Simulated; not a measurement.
ZnSe under load (space group Imm2), PBEsol with spin-orbit coupling, rigid bands run with an electronic-structure code. Condition of this run: uniaxial stress along [110] of 1 GPa (compression positive) (the target of the relaxation). Band gap 1.10 eV, N_c = 7.71e17 cm⁻³ and N_v = 1.12e19 cm⁻³ at 300 K, conductivity masses along z (a = (-0.02, 2.80, 2.84) Å; b = (2.80, -0.02, 2.84) Å; c = (2.78, 2.78, 0.00) Å) of 0.102 mₑ (electrons) and 0.695 mₑ (holes). Take k_BT = 0.02585 eV.

What thermal injection velocity √(2k_BT/πm) limits a ballistic channel along the direction named?

1.68e7 cm/s for electrons and 6.45e6 cm/s for holes, a ratio of √(m_h/m_e) = 2.61, for dilute carriers.

Find the intrinsic carrier density and the intrinsic Fermi level.

n_i = √(N_c N_v) exp(−E_g/2k_BT) = 2.94e18 × exp(−21.27) = 1.7e9 cm⁻³. The level lies (k_BT/2) ln(N_v/N_c) = 35 meV from mid-gap (positive towards the conduction band). Each 0.1 eV added to the gap lowers n_i by a factor of 6.9.

A film of it is 5 nm thick, with its normal along the direction named. Estimate the confinement energies in an infinite well.

ħ²π²/(2m t²) = 0.376 eV·nm²/(m/mₑ × t²) gives 147 meV for electrons and 21.6 meV for holes, so the gap would widen to about 1.27 eV. Finite barriers and nonparabolic bands lower this, and with several valleys or bands the heaviest mass along the normal sets the lowest level, not this average.

Rigid bands with the computed gap, which PBEsol puts far too low for ZnSe, so the real intrinsic density is many orders of magnitude smaller; masses take one relaxation time for all states.
